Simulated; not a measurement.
Cell of BeTe/MgS zinc blende (001) superlattice Be7Mg5S6Te6 on BeTe, with like interfaces (MgS held in this type, which need not be the stable form), with its geometry taken from a PBE run:

```
CELL_PARAMETERS angstrom
      4.00514     0.00000     0.00000
      0.00000     4.00514     0.00000
      0.00000     0.00000    33.44756
ATOMIC_POSITIONS crystal
  Be 0.00000 0.00000 0.99482
  Te 0.50000 0.00000 0.03724
  Be 0.50000 0.50000 0.07930
  Te 0.00000 0.50000 0.12166
  Be 0.00000 0.00000 0.16398
  Te 0.50000 0.00000 0.20631
  Be 0.50000 0.50000 0.24863
  Te 0.00000 0.50000 0.29095
  Be 0.00000 0.00000 0.33329
  Te 0.50000 0.00000 0.37560
  Be 0.50000 0.50000 0.41796
  Te 0.00000 0.50000 0.46003
  Be 0.00000 0.00000 0.50244
  S  0.50000 0.00000 0.53385
  Mg 0.50000 0.50000 0.57704
  S  0.00000 0.50000 0.61987
  Mg 0.00000 0.00000 0.66278
  S  0.50000 0.00000 0.70570
  Mg 0.50000 0.50000 0.74863
  S  0.00000 0.50000 0.79156
  Mg 0.00000 0.00000 0.83448
  S  0.50000 0.00000 0.87739
  Mg 0.50000 0.50000 0.92022
  S  0.00000 0.50000 0.96341
```

Calculation: HSE06 with spin-orbit coupling (plane waves to 420 eV, PAW).  Its k-point mesh 4×4×1, Fermi–Dirac width 0.01 eV. HSE06 ran on meshes of its own (4×4×1); its edges and gaps are taken over the mesh and over extra points off it, mostly where PBE has its edges.

Problem. Give the plane-averaged electrostatic potential energy of an electron along the normal (the smooth PAW potential), about its mean over the cell.

Solution. 
```
z (Å) | V (eV)
    0.000 | ############# 0.09
    0.595 | ############# 0.03
    1.189 | ############################## 3.48
    1.635 | ################### 1.28
    2.230 | ############## 0.24
    2.824 | ############# 0.11
    3.419 | ############# 0.00
    4.014 | ############################## 3.47
    4.460 | ################### 1.28
    5.054 | ############## 0.29
    5.649 | ############# 0.11
    6.244 | ############# -0.01
    6.838 | ############################## 3.45
    7.284 | ################### 1.33
    7.879 | ############## 0.29
    8.473 | ############# 0.10
    9.068 | ############# -0.02
    9.663 | ############################## 3.43
   10.109 | #################### 1.39
   10.703 | ############## 0.28
   11.298 | ############# 0.09
   11.892 | ############# -0.02
   12.487 | ############################## 3.41
   12.933 | #################### 1.44
   13.528 | ############## 0.27
   14.122 | ############# 0.05
   14.717 | ############# -0.05
   15.312 | ############################## 3.43
   15.758 | #################### 1.46
   16.352 | ############## 0.31
   16.947 | ############ -0.29
   17.541 | ##### -1.53
   17.987 | ##### -1.56
   18.582 | ############### 0.51
   19.177 |  -2.64
   19.771 | ############ -0.11
   20.366 | ######## -0.96
   20.812 | ###### -1.36
   21.406 | ############### 0.40
   22.001 | # -2.41
   22.596 | ########### -0.43
   23.190 | ######### -0.80
   23.636 | ###### -1.37
   24.231 | ############## 0.22
   24.826 | ### -2.12
   25.420 | ######### -0.81
   26.015 | ########## -0.60
   26.461 | ###### -1.38
   27.055 | ############# -0.01
   27.650 | #### -1.78
   28.245 | ####### -1.20
   28.839 | ########### -0.38
   29.285 | ###### -1.37
   29.880 | ############ -0.25
   30.474 | ###### -1.43
   31.069 | ##### -1.57
   31.664 | ############ -0.21
   32.110 | ##### -1.57
   32.704 | ####### -1.22
   33.299 | ############ -0.17
```
